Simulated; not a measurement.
Consider TiB2 (space group P6/mmm, No. 191; a = 3.0324 Å, c = 3.2238 Å; relaxed with 0.1 eV smearing). Axes: x lies along a and z along c of the hexagonal cell.

Level of theory: plane-wave PAW DFT at the PBE level (unnamed code 420 eV), no spin-orbit coupling.

Strains are applied to the cell and any free atomic positions relax.

One change was made to it. Results:

```json
[
 {"quantity": "energy relative to the base (free energy F)", "base": "0 meV/atom", "after": "+10 meV/atom"},
 {"quantity": "pressure (mean of the normal stresses, compression positive)", "base": "0.0 GPa", "after": "-6.3 GPa"}
]
```

Q: Which of these changes matches the shifts?
A. uniaxial strain ε_xx = +0.50 %
B. uniaxial strain ε_xx = +3.00 %
C. uniaxial strain ε_xx = −2.00 %
D. uniaxial strain ε_xx = −1.00 %
E. uniaxial strain ε_xx = +2.50 %

A: E, uniaxial strain ε_xx = +2.50 %. For comparison, the energy relative to the base in the other runs: uniaxial strain ε_xx = −2.00 % gives +7.2 meV/atom; uniaxial strain ε_xx = +3.00 % gives +15 meV/atom; uniaxial strain ε_xx = +0.50 % gives +0.4 meV/atom; uniaxial strain ε_xx = −1.00 % gives +1.8 meV/atom.

Stability against distortions was not tested. All final runs are without spin polarisation.
